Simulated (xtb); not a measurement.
xtb 6.7.1, GFN2-xTB: Nb(NMe)(OiPr)2(Me) (C[N]=[Nb]([CH3])([O]C(C)C)[O]C(C)C), 32 atoms. The geometry is a generated start, not checked to be a minimum at this level.

```json
{
  "run_flags": "--grad",
  "method": "GFN2-xTB",
  "--acc": "1 (default)",
  "--etemp (K)": "300 (default)",
  "basis_functions": "74",
  "valence_electrons": "74"
}
```

Charge 0 and multiplicity 1 are set for this test and not shown to be the ground state.

One run each on 1 thread. Values of broydamp tried: 0.02, 0.05, 0.1, 0.2, 0.4 (default), 0.6, 0.8, 1.

Which value of broydamp needs the fewest SCC iterations, and what happens away from it?

Fewest SCC iterations: 0.1 with 19. The count rises to 47 at 1. All converge to one solution.

| broydamp | SCC iterations | end |
|---|---|---|
| 0.02 | 35 | same solution |
| 0.05 | 29 | same solution |
| 0.1 | 19 | same solution |
| 0.2 | 21 | same solution |
| 0.4 (default) | 29 | same solution |
| 0.6 | 42 | same solution |
| 0.8 | 41 | same solution |
| 1 | 47 | same solution |
